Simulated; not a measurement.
## RbCl, pressure series

Base system: RbCl in the rock salt structure (space group Fm-3m, No. 225).

```yaml
crystal:
  lattice:
    - [0.00000, 3.34891, 3.34891]
    - [3.34891, 0.00000, 3.34891]
    - [3.34891, 3.34891, 0.00000]
  atoms:
    - { symbol: Cl, position: [0.00000, 0.00000, 0.00000] }
    - { symbol: Rb, position: [0.50000, 0.50000, 0.50000] }
```

Cell and atoms are relaxed at each pressure.

Levels (PAW): PBE (420 eV, scalar-relativistic without spin-orbit coupling); r2SCAN (500 eV, no SOC).

The base cell above is that of PBE; each level relaxes its own structures.

```csv
case,"lattice parameter a, PBE","lattice parameter a, r2SCAN"
pressure −2 GPa,13.875 bohr,13.343 bohr
pressure −1 GPa,13.028 bohr,12.800 bohr
pressure 3 GPa,12.055 bohr,___
pressure 7 GPa,11.614 bohr,11.569 bohr
pressure 15 GPa,11.100 bohr,___
pressure 30 GPa,10.560 bohr,10.565 bohr
pressure 50 GPa,10.131 bohr,10.147 bohr
pressure 75 GPa,9.778 bohr,___
pressure 100 GPa,9.522 bohr,___
```

### Question
Some entries are withheld; estimate them.

### Answer

- pressure 3 GPa, lattice parameter a, r2SCAN: 11.973 bohr
- pressure 15 GPa, lattice parameter a, r2SCAN: 11.084 bohr
- pressure 75 GPa, lattice parameter a, r2SCAN: 9.799 bohr
- pressure 100 GPa, lattice parameter a, r2SCAN: 9.546 bohr

The two levels differ by at most about 0.532 bohr. They put the cases in the same order.

Load acts through the strain it causes; cell and atoms are relaxed under it. Whether these cells are dynamically stable was not tested. Competing high-pressure phases were not computed.
